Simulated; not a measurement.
System: L1₂ (Cu3Au-type) Pd3Fe. Method: r²SCAN (plane waves, PAW).

Settings: plane-wave cutoff 560 eV, 14×14×14 k mesh, Fermi–Dirac smearing 0.05 eV, spin-polarised with parallel moments, scalar-relativistic PAW data made under PBE.

Properties against volume:

```csv
V (Å³/atom),P (GPa),moment (μB per cell of 4 atoms)
13.526,13.51,4.43
13.814,8.43,4.44
14.101,3.95,4.45
14.389,-0.02,4.46
14.677,-3.52,4.46
14.965,-6.61,4.47
15.253,-9.34,4.47
```
